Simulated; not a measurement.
Cell and atoms of amorphous Al32O50H4 on rock-salt TaN (001): The frame is taken from a snapshot of dynamics held at 300 K (mean kinetic temperature of the stretch 320 K), run with the CHGNet potential and a short-range wall. O and N atoms were pushed apart under 1.9 Å during the dynamics, to hinder bonds among them. The film was packed at a set density and make-up, and crystal atoms are held in the hot stages. The stretch lasted under a few ps.

```
CELL_PARAMETERS angstrom
      8.83435     0.00000     0.00000
      0.00000     8.83435     0.00000
      0.00000     0.00000    21.04592
ATOMIC_POSITIONS crystal
  N  0.25689 0.00889 0.01476
  N  0.00521 0.26751 0.01583
  N  0.23239 0.51805 0.01185
  N  0.01484 0.76571 0.00806
  N  0.77657 0.00235 0.01471
  N  0.48957 0.26142 0.00919
  N  0.74099 0.51621 0.01447
  N  0.50675 0.75514 0.02214
  N  0.25000 0.25000 0.11920
  N  0.00000 0.00000 0.11920
  N  0.25000 0.75000 0.11920
  N  0.00000 0.50000 0.11920
  N  0.75000 0.25000 0.11920
  N  0.50000 0.00000 0.11920
  N  0.75000 0.75000 0.11920
  N  0.50000 0.50000 0.11920
  N  0.25000 0.00000 0.22414
  N  0.00000 0.25000 0.22414
  N  0.25000 0.50000 0.22414
  N  0.00000 0.75000 0.22414
  N  0.75000 0.00000 0.22414
  N  0.50000 0.25000 0.22414
  N  0.75000 0.50000 0.22414
  N  0.50000 0.75000 0.22414
  N  0.24621 0.21756 0.35049
  N  0.01366 0.00107 0.34846
  N  0.24527 0.72887 0.32879
  N  0.98808 0.50904 0.32588
  N  0.72634 0.26421 0.32990
  N  0.53063 0.98811 0.32975
  N  0.75097 0.73922 0.32482
  N  0.48605 0.50326 0.33354
  Ta 0.01193 0.01599 0.01668
  Ta 0.23949 0.27392 0.01500
  Ta 0.99420 0.52007 0.00958
  Ta 0.24353 0.75756 0.01747
  Ta 0.53642 0.02452 0.02187
  Ta 0.76789 0.27999 0.01943
  Ta 0.48070 0.52581 0.01947
  Ta 0.74799 0.74723 0.02021
  Ta 0.00000 0.25000 0.11920
  Ta 0.25000 0.00000 0.11920
  Ta 0.00000 0.75000 0.11920
  Ta 0.25000 0.50000 0.11920
  Ta 0.50000 0.25000 0.11920
  Ta 0.75000 0.00000 0.11920
  Ta 0.50000 0.75000 0.11920
  Ta 0.75000 0.50000 0.11920
  Ta 0.00000 0.00000 0.22414
  Ta 0.25000 0.25000 0.22414
  Ta 0.00000 0.50000 0.22414
  Ta 0.25000 0.75000 0.22414
  Ta 0.50000 0.00000 0.22414
  Ta 0.75000 0.25000 0.22414
  Ta 0.50000 0.50000 0.22414
  Ta 0.75000 0.75000 0.22414
  Ta 0.99042 0.24476 0.32953
  Ta 0.25476 0.96459 0.32506
  Ta 0.01448 0.75131 0.32518
  Ta 0.24126 0.47246 0.32361
  Ta 0.47031 0.25001 0.32222
  Ta 0.78443 0.98406 0.31926
  Ta 0.49368 0.73296 0.32438
  Ta 0.74283 0.51825 0.33192
  Al 0.82993 0.04429 0.57052
  Al 0.82956 0.55388 0.69876
  Al 0.79513 0.24879 0.83937
  Al 0.63751 0.32531 0.67214
  Al 0.29183 0.46122 0.51673
  Al 0.06848 0.76976 0.72755
  Al 0.60517 0.62768 0.48814
  Al 0.00628 0.37293 0.61057
  Al 0.27857 0.99960 0.92491
  Al 0.51938 0.28139 0.91880
  Al 0.64205 0.79576 0.63167
  Al 0.33216 0.60622 0.87284
  Al 0.96650 0.91962 0.45386
  Al 0.45118 0.18458 0.77123
  Al 0.45632 0.81204 0.74694
  Al 0.53024 0.97880 0.42073
  Al 0.60630 0.93675 0.86308
  Al 0.96723 0.70491 0.57973
  Al 0.97718 0.98538 0.84144
  Al 0.20741 0.19414 0.43588
  Al 0.27760 0.80951 0.47000
  Al 0.76060 0.20303 0.42848
  Al 0.98604 0.58608 0.83133
  Al 0.97187 0.50541 0.45593
  Al 0.17662 0.08806 0.55839
  Al 0.29846 0.76320 0.60216
  Al 0.17832 0.27668 0.84301
  Al 0.34366 0.28221 0.63850
  Al 0.54049 0.26000 0.51830
  Al 0.59815 0.48948 0.80071
  Al 0.76621 0.00350 0.72326
  Al 0.14000 0.11877 0.71271
  O  0.08393 0.30783 0.69971
  O  0.52615 0.26925 0.60338
  O  0.83149 0.40018 0.64887
  O  0.16625 0.43496 0.44954
  O  0.75983 0.98153 0.42705
  O  0.52478 0.31556 0.82858
  O  0.28964 0.22340 0.91196
  O  0.72469 0.17219 0.51941
  O  0.32007 0.21610 0.51270
  O  0.25046 0.15843 0.78191
  O  0.49338 0.03684 0.91934
  O  0.00268 0.58139 0.74108
  O  0.99443 0.19763 0.83281
  O  0.07912 0.75163 0.43912
  O  0.01160 0.78612 0.82103
  O  0.77894 0.57563 0.43956
  O  0.98759 0.97959 0.73262
  O  0.25866 0.85262 0.74726
  O  0.44093 0.75913 0.65690
  O  0.50047 0.77223 0.43926
  O  0.25120 0.11171 0.64069
  O  0.98823 0.15530 0.59635
  O  0.97873 0.52192 0.54665
  O  0.80264 0.45444 0.81800
  O  0.54214 0.17703 0.42728
  O  0.16435 0.47757 0.84864
  O  0.69926 0.79386 0.90752
  O  0.31297 0.96943 0.42106
  O  0.28554 0.78669 0.91145
  O  0.27572 0.91657 0.55393
  O  0.48167 0.98201 0.79963
  O  0.21948 0.40381 0.59733
  O  0.11983 0.72545 0.64016
  O  0.08257 0.07601 0.48114
  O  0.28497 0.65679 0.52836
  O  0.68646 0.18469 0.73410
  O  0.43373 0.31900 0.71252
  O  0.72771 0.26454 0.92155
  O  0.49875 0.45293 0.49341
  O  0.06361 0.00436 0.91877
  O  0.45582 0.63800 0.80930
  O  0.46863 0.50943 0.92209
  O  0.72754 0.98493 0.63612
  O  0.93394 0.29749 0.42839
  O  0.65596 0.83246 0.72946
  O  0.63014 0.75723 0.54733
  O  0.77664 0.02738 0.82927
  O  0.83339 0.71481 0.64499
  O  0.64307 0.51577 0.72064
  O  0.92299 0.87455 0.53557
  H  0.26752 0.90502 0.78887
  H  0.72986 0.71044 0.88097
  H  0.10294 0.39123 0.72666
  H  0.96059 0.56377 0.92824
```

The numbers are results of PBE, scalar-relativistic without spin-orbit coupling (plane waves to 420 eV, PAW), not measurements. Sampling: a 2×2×1 Γ-centred mesh; Fermi-Dirac width 0.1 eV; no spin polarisation.

What static pressure (without the ions' kinetic part) does the frame have on this sampling and cutoff?

-0.58 GPa

Which atoms bear the largest forces, and how large is the r.m.s. force component?

N31 (2.80 eV/Å along [0.08, 0.91, 0.41]), N8 (2.68 eV/Å along [-0.10, 0.73, -0.67]), Al79 (2.58 eV/Å along [0.77, -0.57, -0.27]), O121 (2.52 eV/Å along [0.17, 0.78, 0.61]), Ta35 (2.51 eV/Å along [0.01, 0.19, 0.98]), Ta58 (2.37 eV/Å along [0.02, 0.83, -0.56]), O142 (2.25 eV/Å along [0.00, -0.14, 0.99]), Al72 (2.22 eV/Å along [0.53, -0.83, -0.19]). The r.m.s. component is 0.78 eV/Å.
